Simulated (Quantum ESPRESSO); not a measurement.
A working Quantum ESPRESSO input for Sb₂Se₃ (Pnma, 20 atoms in the cell) (DFT, LDA (PZ), plane waves, PSlibrary ultrasoft (LDA) pseudopotentials):

```fortran
&control
    calculation = 'scf'
    prefix = 'sb2se3'
    outdir = './out'
    pseudo_dir = './'
    tprnfor = .true.
    tstress = .true.
/
&system
    ibrav = 0
    nat = 20
    ntyp = 2
    ecutwfc = 30
    ecutrho = 180
    occupations = 'fixed'
    nbnd = 60
/
&electrons
    conv_thr = 1e-10
    mixing_beta = 0.7
/
ATOMIC_SPECIES
Sb   121.7600  Sb.pz-n-rrkjus_psl.1.0.0.UPF
Se    78.9710  Se.pz-n-rrkjus_psl.1.0.0.UPF
CELL_PARAMETERS angstrom
  12.3620700000     0.0000000000     0.0000000000
   0.0000000000     4.0015600000     0.0000000000
   0.0000000000     0.0000000000    11.7136300000
ATOMIC_POSITIONS crystal
Sb    0.1403200000    0.7500000000    0.0380900000
Sb    0.8596800000    0.2500000000    0.9619100000
Sb    0.3596800000    0.2500000000    0.5380900000
Sb    0.6403200000    0.7500000000    0.4619100000
Sb    0.0338100000    0.2500000000    0.3295900000
Sb    0.9661900000    0.7500000000    0.6704100000
Sb    0.4661900000    0.7500000000    0.8295900000
Sb    0.5338100000    0.2500000000    0.1704100000
Se    0.9483500000    0.7500000000    0.1275300000
Se    0.0516500000    0.2500000000    0.8724700000
Se    0.5516500000    0.2500000000    0.6275300000
Se    0.4483500000    0.7500000000    0.3724700000
Se    0.2053300000    0.2500000000    0.1921000000
Se    0.7946700000    0.7500000000    0.8079000000
Se    0.2946700000    0.7500000000    0.6921000000
Se    0.7053300000    0.2500000000    0.3079000000
Se    0.6273500000    0.7500000000    0.0541000000
Se    0.3726500000    0.2500000000    0.9459000000
Se    0.8726500000    0.2500000000    0.5541000000
Se    0.1273500000    0.7500000000    0.4459000000
K_POINTS automatic
1 3 1  0 0 0
```

The run converged in 17 iterations: free energy E − TS -5603.6725 eV; top of the valence band (on the code's own zero) 4.51 eV; gap on the k-point mesh 1.14 eV; pressure -2.73 GPa; largest force (vector length) 0.217 eV/Å. Each of these slips is then made, one at a time:

(1)
```diff
-    nat = 20
+    nat = 21
```

(2)
positions typed to 3 decimals

### Question
What happens in each case?

### Answer

(1) An atom count that does not match the list of atoms. The program stopped before any SCF iteration.
```
Error in routine read_cards (21):
wrong number of columns in ATOMIC_POSITIONS
```

(2) Rounded coordinates, which shift the atoms slightly but here keep all 8 symmetry operations. The run converged in 17 iterations without an error; against the sound input the free energy hardly moves (within 1 meV/atom), the pressure moves little (-2.73 to -2.68 GPa), the largest force goes from 0.217 to 0.208 eV/Å and the gap on the mesh goes from 1.138 to 1.122 eV.

The starting cell comes from a database of computed structures (which also holds hypothetical and non-ambient phases and stackings), without a prior relaxation at this level. Spin-orbit coupling is off.

Left out of this page: 2 runs of the series outside the window shown, repeating another row's setting, or not comparable; 1 run of the series stopped by limits of time or memory.
